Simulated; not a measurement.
# HfN, response to strain

Consider HfN in the rock salt structure (space group Fm-3m, No. 225; a = 4.5482 Å; relaxed with 0.1 eV smearing). Axes: x, y, z lie along the cube axes.

Strains are applied to the cell and any free atomic positions relax.

Method: PBE (PAW, no SOC).

Notes on the quantities. energy relative to the base: free energy F; pressure: mean of the normal stresses, compression positive.

```tsv
variant	shortest interatomic distance	energy relative to the base	pressure
base	4.297 bohr	0 meV/atom	0.0 GPa
uniaxial strain ε_zz = −3.00 %	4.168 bohr	+21 meV/atom	9.2 GPa
uniaxial strain ε_zz = −2.00 %	4.211 bohr	+9.1 meV/atom	5.8 GPa
uniaxial strain ε_zz = −1.50 %	?	?	?
uniaxial strain ε_zz = −0.50 %	4.276 bohr	+0.5 meV/atom	1.3 GPa
uniaxial strain ε_zz = +0.50 %	4.297 bohr	+0.5 meV/atom	-1.3 GPa
uniaxial strain ε_zz = +1.00 %	4.297 bohr	+2.0 meV/atom	-2.5 GPa
uniaxial strain ε_zz = +2.00 %	4.297 bohr	+7.7 meV/atom	-4.8 GPa
uniaxial strain ε_zz = +2.50 %	4.297 bohr	+12 meV/atom	-5.8 GPa
uniaxial strain ε_zz = +3.00 %	4.297 bohr	+17 meV/atom	-6.8 GPa
```

### Question
Complete the table.

### Answer

- uniaxial strain ε_zz = −1.50 %, shortest interatomic distance: 4.233 bohr
- uniaxial strain ε_zz = −1.50 %, energy relative to the base: +5.0 meV/atom
- uniaxial strain ε_zz = −1.50 %, pressure: 4.2 GPa

Whether these cells are dynamically stable was not tested. All final runs are without spin polarisation. An odd electron count without spin: HfN.
